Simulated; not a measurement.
Most stable of the computed structures of the (0001) surface of wurtzite CdS (Cd plane on top) against the chemical potentials. Δμ(H) counts from half an H2 molecule at 0 K; Δμ(Cd) runs from -1.33 eV (S-rich) to 0 (Cd-rich), a span set by the bulk's formation energy. Candidates: 2x2 S adatom at T4 (1 S–S bonds broke); 2x2 with 1 H on 4 top atoms [spin start, no net moment]; 2x2 S adatom at H3; H on every top atom; S trimer, 2x2 (1 S–S bonds broke); 2x2 Cd vacancy; 2x2 S adatom at T1; 2x2 Cd adatom at H3 (3 Cd–S bonds broke); 2x2 with 2 H on 4 top atoms; relaxed from the ideal Cd-terminated 1x1 (like top atoms buckled by 1.0 Å); SH on every top atom. Reservoirs: Cd: hcp Cd, S: ⅛ S8(g). These are constructed structures in small cells; real faces may alloy, dewet or reconstruct in larger ones, and not all known structures of the face are among them. Slabs of about 14 Å with all that they carry, Fermi-Dirac smearing of 0.025 eV. Bottom of the slabs: H caps. Relaxed from the named starts with such symmetry as they have, on meshes of like density; energies extrapolated to zero smearing; no spin-orbit coupling, no U. Spin-polarised runs, if any, are marked in brackets, and their order is one that fits the cell; the others ran without spin.

Computed with PBE (plane waves to 420 eV, PAW).

```json
[
 {"Δμ(H) (eV)": "-2.0", "Δμ(Cd) = -1.33 eV": "2x2 Cd vacancy", "Δμ(Cd) = -1.00 eV": "2x2 Cd vacancy", "Δμ(Cd) = -0.66 eV": "2x2 Cd vacancy", "Δμ(Cd) = -0.33 eV": "2x2 Cd vacancy", "Δμ(Cd) = 0.00 eV": "2x2 Cd vacancy"},
 {"Δμ(H) (eV)": "-1.5", "Δμ(Cd) = -1.33 eV": "2x2 Cd vacancy", "Δμ(Cd) = -1.00 eV": "2x2 Cd vacancy", "Δμ(Cd) = -0.66 eV": "2x2 Cd vacancy", "Δμ(Cd) = -0.33 eV": "2x2 Cd vacancy", "Δμ(Cd) = 0.00 eV": "2x2 Cd vacancy"},
 {"Δμ(H) (eV)": "-1.0", "Δμ(Cd) = -1.33 eV": "2x2 Cd vacancy", "Δμ(Cd) = -1.00 eV": "2x2 Cd vacancy", "Δμ(Cd) = -0.66 eV": "2x2 Cd vacancy", "Δμ(Cd) = -0.33 eV": "2x2 Cd vacancy", "Δμ(Cd) = 0.00 eV": "2x2 Cd vacancy"},
 {"Δμ(H) (eV)": "-0.5", "Δμ(Cd) = -1.33 eV": "2x2 Cd vacancy", "Δμ(Cd) = -1.00 eV": "2x2 Cd vacancy", "Δμ(Cd) = -0.66 eV": "2x2 Cd vacancy", "Δμ(Cd) = -0.33 eV": "2x2 Cd vacancy", "Δμ(Cd) = 0.00 eV": "2x2 Cd vacancy"},
 {"Δμ(H) (eV)": "0.0", "Δμ(Cd) = -1.33 eV": "2x2 Cd vacancy", "Δμ(Cd) = -1.00 eV": "2x2 Cd vacancy", "Δμ(Cd) = -0.66 eV": "2x2 Cd vacancy", "Δμ(Cd) = -0.33 eV": "2x2 Cd vacancy", "Δμ(Cd) = 0.00 eV": "2x2 Cd vacancy"}
]
```

Of these candidates, the 2x2 Cd vacancy is the most stable at every point of the table.
